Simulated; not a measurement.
A 84-atom cell of O on the N site in beta Si3N4, charge 0, off equilibrium (a step of a relaxation). Level of theory: PBE, PAW (plane waves to 420 eV). 2×2×2 shifted k-points, spin-polarised from a moment of 1 μB. The relaxation began from the geometry relaxed at the charge before, with small random moves.

```
84
Lattice="7.664 0.000 0.000 0.000 13.274 0.000 0.000 0.000 8.780" Properties=species:S:1:pos:R:3 pbc="T T T"
Si     0.182     2.638     0.735
Si     1.445     5.527     0.731
Si     1.609     8.195     2.202
Si     2.225    11.737     0.734
Si     2.432     1.163     2.196
Si     3.652     3.920     2.158
Si     4.051     9.334     0.733
Si     5.223    12.110     0.733
Si     5.425     1.517     2.205
Si     5.932     5.102     0.733
Si     6.283     7.799     2.196
Si     7.449    10.584     2.196
O     -0.167     4.342     0.734
N      0.000     8.857     2.187
N      1.016     2.207     2.191
N      1.385    11.285     2.198
N      1.425     6.457     2.204
N      2.390     0.204     0.734
N      2.452     8.633     0.733
N      2.800     4.433     0.733
N      3.827     2.191     2.205
N      3.833    11.063     0.733
N      4.865     8.823     2.194
N      5.215     4.686     2.241
N      5.254    13.060     2.199
N      6.260     6.817     0.733
N      6.264     1.953     0.733
N      6.638    11.089     0.734
Si     0.209     2.708     3.663
Si     1.424     5.473     3.655
Si     1.620     8.173     5.123
Si     2.228    11.741     3.661
Si     2.438     1.168     5.123
Si     3.621     3.948     5.123
Si     4.056     9.339     3.661
Si     5.225    12.111     3.663
Si     5.434     1.537     5.123
Si     6.076     5.131     3.682
Si     6.292     7.821     5.123
Si     7.458    10.584     5.123
N      0.012     4.438     3.640
N      0.019     8.860     5.122
N      1.024     2.200     5.124
N      1.387    11.291     5.123
N      1.450     6.431     5.122
N      2.394     0.207     3.661
N      2.458     8.640     3.662
N      2.820     4.434     3.643
N      3.832     2.214     5.123
N      3.835    11.066     3.659
N      4.873     8.838     5.123
N      5.227     4.656     5.123
N      5.258    13.072     5.123
N      6.264     6.862     3.667
N      6.279     1.991     3.658
N      6.639    11.085     3.662
Si     0.209     2.707     6.584
Si     1.422     5.473     6.590
Si     1.609     8.197     8.043
Si     2.227    11.742     6.586
Si     2.431     1.163     8.052
Si     3.650     3.920     8.087
Si     4.056     9.341     6.584
Si     5.226    12.112     6.584
Si     5.425     1.518     8.043
Si     6.075     5.130     6.565
Si     6.282     7.800     8.049
Si     7.448    10.584     8.050
N      0.011     4.438     6.608
N      0.000     8.857     8.058
N      1.017     2.212     8.058
N      1.385    11.285     8.049
N      1.427     6.459     8.039
N      2.391     0.208     6.587
N      2.458     8.642     6.582
N      2.819     4.434     6.601
N      3.827     2.191     8.041
N      3.835    11.068     6.587
N      4.865     8.823     8.051
N      5.211     4.689     8.006
N      5.255    13.060     8.047
N      6.268     6.862     6.578
N      6.279     1.990     6.589
N      6.638    11.084     6.585
```

Question: Which atoms (counted from 1) feel the largest forces, and how much energy is released by the end of this relaxation?

Answer: 
| atom | Fx | Fy | Fz | size (eV/Å) |
|---|---|---|---|---|
| O13 | -0.24 | -0.14 | 0.00 | 0.27 |
| Si6 | -0.11 | 0.04 | 0.22 | 0.25 |
| N20 | 0.23 | -0.08 | -0.01 | 0.24 |
| Si62 | -0.12 | 0.04 | -0.21 | 0.24 |
| Si2 | 0.12 | 0.14 | 0.00 | 0.19 |
| Si10 | 0.18 | 0.04 | 0.00 | 0.18 |
Relaxation lowers the energy by 0.30 eV.
